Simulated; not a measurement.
Consider AlAs in the zinc blende structure (space group F-43m, No. 216; a = 5.675 Å).

The other end (x = 1) is GaAs in the zinc blende structure (space group F-43m, No. 216): 22.65 Å³/atom, gap 0.42 eV.

All numbers come from Kohn–Sham DFT with the PBEsol functional, run with PAW and 420 eV plane waves, no SOC.

Base values:

The electron mass is 0.87 mₑ along k, 0.24 mₑ across (at X).

Modification: a fraction x = 0.667 of the Al sites is given to Ga, ordered in a cell of 6 atoms (starting symmetry Imm2) and fully relaxed.

Starting cell:

```yaml
crystal:
  lattice:
    - [0.00000, -2.83209, -2.83209]
    - [-5.66419, 0.00000, 0.00000]
    - [2.83209, 5.66419, -2.83209]
  atoms:
    - { symbol: As, position: [0.50000, 0.25000, 0.00000] }
    - { symbol: As, position: [0.83333, 0.58333, 0.66667] }
    - { symbol: As, position: [0.16667, 0.91667, 0.33333] }
    - { symbol: Al, position: [0.00000, 0.00000, 0.00000] }
    - { symbol: Ga, position: [0.33333, 0.33333, 0.66667] }
    - { symbol: Ga, position: [0.66667, 0.66667, 0.33333] }
```

Task: How does this affect the deviation of the volume from the linear?

Result: The deviation of the volume from the linear (Vegard-type) interpolation is +0.1 %.

Task: Predict the new electron mass.

Result: The electron mass goes from 0.87 mₑ along k, 0.24 mₑ across (at X) to 0.053 mₑ along a, 0.056 mₑ along b, 0.056 mₑ along c (at Γ).

Each cell is one ordered arrangement of few atoms, which overstates ordering effects compared with a random alloy. Masses are band curvatures over ±0.01 Å⁻¹ around the edge. Along k means along the line from Γ to the band edge. Whether these cells are dynamically stable was not tested.
